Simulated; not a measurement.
Consider a (001) superlattice of 6 double layers of MgS and 6 of ZnS (both in the zinc blende type), in-plane lattice that of Si; the cell holds Mg6S12Zn6 (MgS held in this type, which need not be the stable form). Offsets are the edge of ZnS less that of MgS.

Values marked by level come from PBE (plane waves to 420 eV, PAW); HSE06 (plane waves to 420 eV, PAW); HSE06 with spin-orbit coupling (plane waves to 420 eV, PAW). Geometries and values that name no level are of the first. Values not marked SOC have no spin–orbit coupling; PBE gaps are too small against experiment. Its k-point mesh 6×6×1, Fermi–Dirac width 0.01 eV. HSE06 ran on meshes of its own (5×5×4, 4×4×1); its edges and gaps are taken over the mesh and over extra points off it, mostly where PBE has its edges.

**Question.** Predict its period, gap and band alignment.

**Answer.** The period is 34.19 Å and the in-plane lattice vector is 3.869 Å. The strain of bulk MgS held on this lattice, in plane and along the normal is -3.98 %, then +5.03 % and the strain of bulk ZnS held on this lattice, in plane and along the normal is +0.52 %, then -0.60 %. The PBE gap of the superlattice over the mesh and listed points off it is 2.29 eV and the HSE06+SOC gap of the superlattice over the mesh and listed points off it is 3.45 eV. The valence offset, ZnS less MgS (PBE) is +0.84 eV and the valence offset, ZnS less MgS (HSE06 edges on the PBE line-up) is +0.85 eV.
